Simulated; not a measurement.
Surface: beta-cristobalite SiO2(111) with single silanols, 2x2 cell, lowest Si atoms H-capped and held; cell 10.3 x 10.3 Å at 60°; in-plane lattice constant set by hand; about 7 Å thick over the host's atoms, 24 atoms held. Method: PBE-D3(BJ) (plane waves to 420 eV, PAW). Sampling: 1x1x1 k points. The slab states were run without spin polarisation. No spin-orbit coupling. Slab thickness, cell and mesh are as stated and are not converged limits. No zero-point or entropy terms are included. Each state was relaxed from one prepared geometry.

One HBr a cell is brought to beta-cristobalite SiO2(111) with single silanols. Relaxed result near the molecule:

```csv
atom,x (Å),y (Å),z (Å)
Si(12),7.399,4.555,7.602
O(29),5.916,5.197,7.480
O(41),8.505,5.636,7.138
H(49),5.503,8.174,9.691
O(50),7.692,4.335,9.236
H(51),7.201,3.624,9.679
H(55),9.306,8.238,9.558
Br(a0),7.492,7.049,10.727
H(a1),7.587,5.710,10.041
```

What is the adsorption energy against the free HBr and the slab before, and how much of it is dispersion?

-0.57 eV (negative: bound); the D3 term gives -0.20 eV of it. Its closest contacts to the rest of the cell: H(a1)...O(50) 1.60 Å, H(a1)...H(51) 2.15 Å, Br(a0)...H(55) 2.46 Å.

The cristobalite slab is an idealised model of a hydroxylated silica surface, not a relaxed bulk phase.
